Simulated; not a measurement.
**SnTe: response to strain**

Consider SnTe in the rock salt structure (space group Fm-3m, No. 225).

```yaml
crystal:
  lattice:
    - [0.00000, 3.20463, 3.20463]
    - [3.20463, 0.00000, 3.20463]
    - [3.20463, 3.20463, 0.00000]
  atoms:
    - { symbol: Sn, position: [0.00000, 0.00000, 0.00000] }
    - { symbol: Te, position: [0.50000, 0.50000, 0.50000] }
```

Cartesian axes are those of the cell as printed.

Strains are applied to the cell and any free atomic positions relax; under biaxial strain the out-of-plane vector relaxes too.

Computed with PBE, no spin-orbit coupling.

```json
[
 {"biaxial strain, plane normal [001], relaxed out of plane (%)": "0", "out-of-plane strain (%)": "0.00"},
 {"biaxial strain, plane normal [001], relaxed out of plane (%)": "0.5", "out-of-plane strain (%)": "-0.02"},
 {"biaxial strain, plane normal [001], relaxed out of plane (%)": "1", "out-of-plane strain (%)": "-0.05"},
 {"biaxial strain, plane normal [001], relaxed out of plane (%)": "1.5", "out-of-plane strain (%)": "-0.08"},
 {"biaxial strain, plane normal [001], relaxed out of plane (%)": "2", "out-of-plane strain (%)": "-0.11"},
 {"biaxial strain, plane normal [001], relaxed out of plane (%)": "2.5", "out-of-plane strain (%)": "?"},
 {"biaxial strain, plane normal [001], relaxed out of plane (%)": "3", "out-of-plane strain (%)": "-0.19"}
]
```

Question: Fit ε⊥ = −νε + γε² (strains in %) to the rows shown and predict the withheld row.

Answer: Least squares on the printed values gives ν = 0.04 (the biaxial Poisson response) and γ = -0.007 (largest residual 0.00 %); this predicts -0.15 %, and the run gives -0.15 %, in agreement.

No phonon test of stability was made.
